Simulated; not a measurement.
Results of LDA (plane waves, PAW) for TmGa3 (Pm-3m, No. 221).

Numerical settings: plane-wave cutoff 500 eV, 14×14×14 k mesh, Fermi–Dirac smearing 0.1 eV, spin-polarised start, scalar-relativistic PAW data made under PBE.

Cell (relaxed at this level):

Space group Pm-3m (No. 221); a = b = c = 4.1046 Å, α = β = γ = 90.00°

```tsv
atom	site	symmetry	x	y	z
Tm	1a	m-3m	0.0000	0.0000	0.0000
Ga	3c	4/mm.m	0.0000	0.5000	0.5000
```

Question: What does this level give for the magnetic moment (largest site, within a sphere)?

Answer: 
- magnetic moment (largest site, within a sphere) = 1.26 μB

The run finds no gap.

Note: the magnetic order was assumed to be ferromagnetic (one Tm per cell), not searched for or taken from measurement; the 4f shell is treated without U or exact exchange, so its levels and filling can be wrong; the volume lies 6 % below that of the published cell.

Moments are spin moments.

Spin–orbit coupling is not included.

Static lattice: no zero-point or thermal effects.
